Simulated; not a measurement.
## HgBr (I4/mmm, No. 139)

Method: r²SCAN (PAW).

Settings: plane-wave cutoff 500 eV, 12×12×12 k mesh, Fermi–Dirac smearing 0.05 eV, scalar-relativistic PAW data made under PBE.

Cell: relaxed at this level.

```json
{
 "equilibrium_volume_per_atom": "31.62 Å³/atom",
 "lattice_constant_a": "4.736 Å",
 "c axis length": "11.277 Å",
 "band_gap": "2.49 eV (on the SCF k mesh)"
}
```

Note: the volume lies 5 % above that of the published cell.

Spin–orbit coupling is not included; with these elements it can move the gap by several tenths of an eV or more.

The program is a code for electronic structure.
